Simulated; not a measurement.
## MgSe: response to strain

Consider MgSe in the rock salt structure (space group Fm-3m, No. 225; a = 5.472 Å). Axes: x, y, z lie along the cube axes.

Strains are applied to the cell and any free atomic positions relax.

Calculations: r2SCAN, scalar-relativistic without spin-orbit coupling.

Notes on the quantities. energy relative to the base: free energy F.

| uniaxial strain ε_zz (%) | energy relative to the base (meV/atom) |
|---|---|
| 0 | 0.0 |
| 0.5 | 0.2 |
| 1 | ? |
| 1.5 | 1.7 |
| 2 | 3.0 |
| 2.5 | 4.5 |
| 3 | 6.4 |

Q: Fit ΔE = Aε² + Bε³ (ε in %) to the rows shown and predict the withheld row.

A: Least squares on the printed values gives A = 0.806 and B = -0.032 meV/atom (largest residual 0.0 meV/atom); this predicts 0.8 meV/atom, and the run gives 0.8 meV/atom, in agreement.

No phonon test of stability was made.
